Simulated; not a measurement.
Take SnO2 in the rutile structure (space group P4_2/mnm, No. 136) as the base.

```yaml
crystal:
  lattice:
    - [4.82757, 0.00000, 0.00000]
    - [0.00000, 4.82757, 0.00000]
    - [0.00000, 0.00000, 3.23813]
  atoms:
    - { symbol: Sn, position: [0.00000, 0.00000, 0.00000] }
    - { symbol: Sn, position: [0.50000, 0.50000, 0.50000] }
    - { symbol: O, position: [0.30658, 0.30658, 0.00000] }
    - { symbol: O, position: [0.80658, 0.19342, 0.50000] }
    - { symbol: O, position: [0.19342, 0.80658, 0.50000] }
    - { symbol: O, position: [0.69342, 0.69342, 0.00000] }
```

Cartesian axes are those of the cell as printed.

Computed with an electronic-structure code, PBE, PAW, cutoff 420 eV, no spin-orbit coupling.

Strains are applied to the cell and any free atomic positions relax.

One change was made to it. Results:

The band gap rises by 0.05 eV to 0.73 eV; the energy goes up by 0.3 meV/atom.

### Question
Which change produced these results?
A) uniaxial strain ε_xx = −1.80 %
B) uniaxial strain ε_xx = −1.20 %
C) uniaxial strain ε_xx = −0.60 %

### Answer
C, uniaxial strain ε_xx = −0.60 %. For comparison, the band gap in the other runs: uniaxial strain ε_xx = −1.20 % gives 0.79 eV; uniaxial strain ε_xx = −1.80 % gives 0.85 eV.

Stability against distortions was not tested.
